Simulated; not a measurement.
Some atoms of an NVE trajectory of InAs (zinc blende), cell In32As32, begun in the crystal structure [in the run: it stayed crystalline; mean temperature 735 K (target 760 K); density 5.15 g/cm³, volume +10 % from the start crystal's]; time step 3.0 fs, velocity Verlet. Calculation: PBE (plane waves, PAW). On the run's last frame a denser k-mesh moved the forces by 0.041 eV/Å rms, the static pressure by -0.62 GPa and the free energy by -53 meV/atom, which is about how far such values are converged.

| atom | mass (u) | x y z (Å) | v (Å/fs) | F (eV/Å) |
|---|---|---|---|---|
| As2 | 74.922 | 1.67760 4.98447 1.66614 | 0.001694 0.001553 0.004394 | 0.1637 -1.3253 -0.9265 |
| As11 | 74.922 | 4.53706 1.69565 7.66095 | -0.003045 -0.003451 0.000929 | 0.8847 -1.1853 0.8808 |
| In14 | 114.818 | 0.19406 3.02048 9.42741 | -0.001598 0.000914 0.002510 | -0.4052 0.7441 -0.5772 |
| As34 | 74.922 | 7.83254 4.81362 1.56624 | -0.000099 -0.001005 0.002249 | -0.4263 0.1240 -0.2697 |
| In48 | 114.818 | 9.46409 3.14546 6.52020 | 0.001997 0.002545 0.002263 | -0.1276 0.1244 -1.2278 |
| As51 | 74.922 | 10.97363 7.95616 1.51287 | -0.003739 -0.001080 -0.000907 | 0.0558 0.6585 -0.1867 |
| As58 | 74.922 | 7.79080 11.03893 8.07710 | 0.006104 -0.003716 0.001281 | 0.3297 -0.0641 0.4913 |
| In62 | 114.818 | 6.35333 9.34201 9.56322 | 0.000288 -0.002152 -0.001238 | -0.6865 0.6114 -0.3324 |

Q: Give their positions one step later.

A: x' = x + vΔt + FΔt²/(2m), with 1 eV/(Å·u) = 0.0096485 Å/fs².
```tsv
atom	x' y' z' (Å)
As2	1.68277 4.98836 1.67879
As11	4.52844 1.68461 7.66425
In14	0.18912 3.02350 9.43472
As34	7.83200 4.81068 1.57283
In48	9.47003 3.15314 6.52652
As51	10.96244 7.95330 1.51005
As58	7.80931 11.02774 8.08122
In62	6.35393 9.33578 9.55938
```
